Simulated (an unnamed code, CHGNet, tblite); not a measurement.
**Wurtzite BN (high-pressure phase): properties by level of theory**

Reference values: lattice constant a 2.55 Å (measured, temperature not stated, not corrected to a static lattice; as tabulated in Doll et al. (2008), arXiv:0810.5476); lattice parameter c 4.2 Å (measured, temperature not stated, no zero-point or thermal correction; as tabulated in Doll et al. (2008), arXiv:0810.5476).

```
level (code)           lattice constant a (Å)  lattice parameter c (Å)
---------------------  ----------------------  -----------------------
GFN1-xTB (tblite)                       2.547                    4.208
CHGNet 0.3.0 (CHGNet)                   2.556                    4.216
LDA (unnamed code)                            2.523                    4.175
rVV10 (unnamed code)                          2.564                    4.242
HSE06 (unnamed code)                          2.535                    4.191
```

Differences from the reference values (errors of the level alone only where the reference is corrected to a static lattice):

| level | lattice constant a (%) | lattice parameter c (%) |
|---|---|---|
| GFN1-xTB | -0.12 | +0.19 |
| CHGNet 0.3.0 | +0.24 | +0.38 |
| LDA | -1.06 | -0.60 |
| rVV10 | +0.55 | +1.00 |
| HSE06 | -0.59 | -0.21 |

Nearest: lattice constant a, not ranked (reference at room or unstated temperature); lattice parameter c, not ranked (reference at room or unstated temperature).

Machine-learned potentials (CHGNet 0.3.0) are trained on DFT data, which may include these solids.

Caveats: the method was fitted mainly to molecules (GFN1-xTB); the run uses a supercell at the zone centre in place of a k mesh (GFN1-xTB). The unnamed code's density-functional and Hartree–Fock values are scalar-relativistic unless marked +SOC, with PAW data made under PBE.

Differences are worked out from the printed values. The reference for c is given only as 4.2 Å, so all the differences in c lie within its rounding and their signs mean little; the same holds for GFN1-xTB's difference in a.

The unnamed code is a program for electronic structure.
